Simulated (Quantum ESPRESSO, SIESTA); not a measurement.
**ZnS (P6_3mc, 8 atoms in the cell) computed with different codes at matched settings**

Self-consistent single point.

```xyz
8
Lattice="3.8089 0.0000 0.0000 -1.9045 3.2986 0.0000 0.0000 0.0000 12.4526" Properties=species:S:1:pos:R:3 pbc="T T T"
Zn     1.9045     1.0995     9.3386
Zn     0.0000     2.1991     3.1123
Zn     0.0000     0.0000     6.2263
Zn     0.0000     0.0000     0.0000
S      1.9045     1.0995    11.6772
S      0.0000     2.1991     5.4509
S      0.0000     0.0000     8.5592
S      0.0000     0.0000     2.3329
```

Shared settings, as Quantum ESPRESSO writes them: occupations = fixed; K_POINTS = automatic 7 7 2 0 0 0. Potentials and cutoffs stand in the table.

```csv
code,model,pressure (GPa),largest force (eV/Å),gap on the mesh (eV),cutoff
SIESTA,"GGA PBE+U, numerical atomic orbitals DZP, PseudoDojo PBE standard norm-conserving potentials (rewritten from UPF to PSML)",3.06,0.023,2.884,grid 350 Ry
Quantum ESPRESSO,"PBE+U, GBRV 1.5 ultrasoft (PBE) pseudopotentials",3.24,0.015,2.408,50 Ry
```

Size of the force on each atom (eV/Å): Sizes of forces hide their directions.

| code | Zn1 | Zn2 | Zn3 | Zn4 | S5 | S6 | S7 | S8 |
|---|---|---|---|---|---|---|---|---|
| SIESTA | 0.010 | 0.010 | 0.002 | 0.002 | 0.013 | 0.013 | 0.023 | 0.023 |
| Quantum ESPRESSO | 0.014 | 0.014 | 0.005 | 0.005 | 0.015 | 0.015 | 0.004 | 0.004 |

Hubbard term: U of 8 eV on Zn-3d in both codes, with ortho-atomic projectors in Quantum ESPRESSO and SIESTA's own localised projectors in SIESTA.

Gaps are read on the mesh.

On SIESTA's run: spin polarisation is off. The U value is a test value.

The spread over the programs that give each value: pressure within 0.19 GPa; largest force within 0.008 eV/Å; gap on the mesh within 0.476 eV.

SIESTA uses small atom-centred bases, whose incompleteness enters pressures, forces and empty levels differently from a plane-wave cutoff. The same U acts on different projectors in each program, which moves gaps, moments and pressures.

The starting cell comes from a database of computed structures (which also holds hypothetical and non-ambient phases and stackings), without a prior relaxation at this level.

Left out of this page: unnamed code (on a method kept out of this collection).
